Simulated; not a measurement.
Starting geometry of a relaxation of a model of amorphous Ga24O39Y2, as a machine-learned potential (CHGNet) left it. It is a model cell: composition and starting density were chosen by hand, and all elements were melted together.

```
CELL_PARAMETERS angstrom
      9.36255     0.00000     0.00000
      0.00000     9.36255     0.00000
      0.00000     0.00000     9.36255
ATOMIC_POSITIONS crystal
  Ga 0.41993 0.70726 0.14412
  Ga 0.02306 0.09802 0.82781
  Ga 0.52341 0.37102 0.03883
  Ga 0.93628 0.25038 0.09908
  Ga 0.19644 0.40374 0.90984
  Ga 0.82243 0.89079 0.01618
  Ga 0.64379 0.85774 0.35234
  Ga 0.21102 0.24418 0.58345
  Ga 0.69824 0.37437 0.72119
  Ga 0.25820 0.71776 0.39928
  Ga 0.02618 0.43666 0.37833
  Ga 0.10117 0.96209 0.21227
  Ga 0.72962 0.83798 0.66195
  Ga 0.39591 0.93853 0.60378
  Ga 0.55044 0.21255 0.49877
  Ga 0.95294 0.77127 0.46702
  Ga 0.92312 0.60588 0.81238
  Ga 0.33207 0.40711 0.28116
  Ga 0.28474 0.91265 0.92624
  Ga 0.89261 0.13280 0.44935
  Ga 0.60744 0.65088 0.91037
  Ga 0.05788 0.63425 0.10540
  Ga 0.64622 0.13805 0.18506
  Ga 0.58087 0.07524 0.84561
  O  0.87344 0.42273 0.77375
  O  0.45041 0.81167 0.30609
  O  0.09784 0.58055 0.91517
  O  0.68594 0.12281 0.38260
  O  0.74599 0.31068 0.13863
  O  0.63716 0.18686 0.69203
  O  0.58225 0.90851 0.54079
  O  0.36873 0.12872 0.52935
  O  0.07937 0.25405 0.95150
  O  0.50290 0.30273 0.28662
  O  0.07637 0.60903 0.45372
  O  0.32334 0.39219 0.07059
  O  0.18910 0.32338 0.39664
  O  0.26632 0.38145 0.72110
  O  0.11268 0.92549 0.83580
  O  0.80141 0.68315 0.96038
  O  0.03848 0.16085 0.63174
  O  0.31008 0.76379 0.59315
  O  0.59707 0.41036 0.54609
  O  0.38623 0.54953 0.41158
  O  0.98712 0.12428 0.25843
  O  0.56787 0.56282 0.12124
  O  0.90339 0.73209 0.66592
  O  0.56166 0.44991 0.85709
  O  0.98485 0.46093 0.18111
  O  0.40351 0.00337 0.79335
  O  0.23530 0.64418 0.19850
  O  0.86870 0.33829 0.43956
  O  0.77089 0.70018 0.37394
  O  0.70175 0.92052 0.84485
  O  0.42047 0.74659 0.95131
  O  0.85807 0.94623 0.51329
  O  0.53849 0.17000 0.01448
  O  0.12088 0.87310 0.38903
  O  0.26459 0.97541 0.10935
  O  0.98458 0.82018 0.12130
  O  0.87817 0.08538 0.97285
  O  0.68998 0.93926 0.16726
  O  0.61056 0.67564 0.71144
  Y  0.41989 0.55891 0.64286
  Y  0.69341 0.47328 0.32729
```

Level of theory: PBE, scalar-relativistic without spin-orbit coupling (plane waves to 420 eV, PAW). Sampling: the zone centre alone; Fermi-Dirac width 0.02 eV; no spin polarisation. The cell may change its shape at fixed volume.

Bonds are counted up to Ga-Ga 2.68 Å, Ga-O 2.34 Å, Ga-Y 3.21 Å, O-O 1.58 Å, O-Y 2.82 Å, Y-Y 3.74 Å. Two cations that share two anions don't count as bonded, nor two that share one unless they lie closer than Ga-Ga 2.61 Å, Ga-Y 3.12 Å, Y-Y 3.64 Å.

### Question
What does the relaxation do?

### Answer
The energy falls by 13 meV/atom in 16 steps, and the largest force component goes from 0.30 to 0.022 eV/Å. The calculation finished and met its thresholds. Stress components of up to 0.9 GPa stay. Mean coordination at one set of cut-offs (metal atoms count anions alone where O, N, F or Cl are present): Ga 4.42 to 4.42, O 3.03 to 3.05, Y 6.00 to 6.50.

### Question
Which 12 atoms move most, and how (Å, apart from the cell's own change and a common shift)?

### Answer

```
atom     dx     dy     dz
----  -----  -----  -----
O59    0.08  -0.46  -0.01
O49   -0.24   0.27   0.26
O34    0.07   0.29  -0.30
Ga4   -0.03  -0.33  -0.18
Ga1   -0.23   0.26  -0.02
O61    0.05  -0.18  -0.24
Ga10  -0.13  -0.12   0.22
O35   -0.05  -0.01   0.28
Y65    0.18   0.02  -0.20
O44   -0.18  -0.08   0.19
O54   -0.22  -0.09   0.12
Ga2    0.10  -0.12  -0.20
```
